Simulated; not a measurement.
## Response to strain in Pt

Base system: Pt in the fcc (Cu type) structure (space group Fm-3m, No. 225; a = 3.895 Å; relaxed with 0.1 eV smearing). Axes: x, y, z lie along the cube axes.

Strains are applied to the cell and any free atomic positions relax.

The values are results of LDA, spin-orbit coupling left out, not measurements.

Candidates:
(a) uniaxial strain ε_zz = −0.50 %
(b) uniaxial strain ε_zz = +1.50 %
(c) uniaxial strain ε_zz = +3.00 %
(d) uniaxial strain ε_zz = +2.50 %

Notes on the quantities. energy relative to the base: free energy F.

Task: Order them by energy relative to the base, highest first.

Result: (c) uniaxial strain ε_zz = +3.00 % (+15 meV/atom), (d) uniaxial strain ε_zz = +2.50 % (+10 meV/atom), (b) uniaxial strain ε_zz = +1.50 % (+3.8 meV/atom), (a) uniaxial strain ε_zz = −0.50 % (+0.4 meV/atom)

Whether these cells are dynamically stable was not tested. The final runs are not spin-polarised. Pt lies near a magnetic instability that expansion can trigger; it was not tested.
